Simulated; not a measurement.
The slab is Si(111) 1x1 surface, 6 top atoms, 3 bilayers, bottom bilayer H-capped and fixed, every top atom capped by H; cell 11.5 x 6.6 Å; one H replaced by OH; about 7 Å thick over the host's atoms, 18 atoms held. These are PBE-D3(BJ) (plane waves to 420 eV, PAW) values and carry that method's errors. Sampling: 1x2x1 k points. The slab states were run without spin polarisation. Results hold for this slab, coverage and mesh. Each barrier is the saddle point's height over the relaxed start (climbing-image NEB, finished by a saddle search where needed); no vibrational corrections are included. The ends were relaxed from one prepared geometry each.

Step: TMA exchanges a ligand with a surface O-H group and alkane forms.

Top of the path, atoms near the reaction:

```csv
atom,x (Å),y (Å),z (Å)
Si(17),5.751,3.349,9.492
O(47),5.753,3.370,11.175
H(48),5.776,4.266,11.860
Al(a0),5.768,2.820,13.030
C(a1),7.484,1.989,13.493
H(a2),8.338,2.557,13.095
H(a3),7.620,1.913,14.582
H(a4),7.558,0.966,13.095
C(a5),4.022,2.054,13.498
H(a6),3.914,1.912,14.584
H(a7),3.190,2.693,13.167
H(a8),3.871,1.066,13.037
C(a9),5.842,4.906,13.298
H(a10),5.529,4.780,14.352
H(a11),6.848,5.344,13.326
H(a12),5.143,5.668,12.919
```

A partial Hessian moves only the atoms 47, 48, a0, a1, a5, a9, a10, a11; the rest stay at rest.

Question: What modes does it give at the top, and is this a first-order saddle within these atoms?

Answer: 718i, 140, 168, 235, 374, 391, 409, 485, 601, 778, 815, 861, 889, 906, 991, 997, 1006, 1020, 1040, 1099, 1367, 1952, 2942, 3039 cm^-1. One clearly imaginary mode, so it is.

Question: At the start the same atoms give 106, 145, 220, 246, 310, 336, 400, 548, 592, 616, 768, 852, 880, 972, 984, 990, 1000, 1002, 1017, 1059, 1364, 2964, 3010, 3575 cm^-1. What is the zero-point correction to the barrier, and the harmonic (Vineyard) prefactor?

Answer: Zero-point correction -0.09 eV, half the sum of the real modes at the top less that at the start, which turns the barrier of 0.18 eV into 0.09 eV. Prefactor about 5e+12 per second, the product of the start's frequencies over that of the top's real ones, within this small set of atoms; it goes with the uncorrected barrier, not with the corrected one.

Here TMA is trimethylaluminium monomer, Al(CH3)3.
